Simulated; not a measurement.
Base system: InSe (space group R3m, No. 160; a = 4.020 Å, c = 25.247 Å (hexagonal axes); layered, stacked along the Cartesian z axis).

Structures relaxed with r2SCAN+rVV10, PAW, 500 eV (no spin-orbit coupling), earlier PAW set.

Base:

Simulated powder pattern, Cu Kα1, λ = 1.54056 Å (kinematic, ideal powder, no thermal factors, no anomalous dispersion; the 8 strongest lines at most, above 2 %, up to 2θ = 90°):

```json
[
 {"2θ (°)": "21.10", "I/Imax (%)": "74", "hkl": "(006)"},
 {"2θ (°)": "25.81", "I/Imax (%)": "100", "hkl": "(101)"},
 {"2θ (°)": "26.54", "I/Imax (%)": "68", "hkl": "(012)"},
 {"2θ (°)": "29.27", "I/Imax (%)": "55", "hkl": "(104)"},
 {"2θ (°)": "38.47", "I/Imax (%)": "70", "hkl": "(018)"},
 {"2θ (°)": "44.28", "I/Imax (%)": "66", "hkl": "(1 0 10)"},
 {"2θ (°)": "45.07", "I/Imax (%)": "92", "hkl": "(110)"},
 {"2θ (°)": "50.27", "I/Imax (%)": "42", "hkl": "(116)"}
]
```

The change: every In is replaced by Cd, then cell and atoms are relaxed.

Task: Where do the lines fall after the change?

Result: 
Simulated powder pattern, Cu Kα1, λ = 1.54056 Å (kinematic, ideal powder, no thermal factors, no anomalous dispersion; the 8 strongest lines at most, above 2 %, up to 2θ = 90°):

```
2θ (°)  I/Imax (%)    hkl
------  ----------  -----
24.49           33  (006)
25.18          100  (101)
29.83           31  (104)
38.28           85  (107)
43.74           68  (110)
50.76           26  (116)
59.50           22  (027)
76.70           21  (217)
```

The indices refer to each structure's own conventional cell; one index is shown for lines that coincide.

No phonon test of stability was made. As relaxed here, CdSe is a hypothetical phase, not in the database extracts checked.
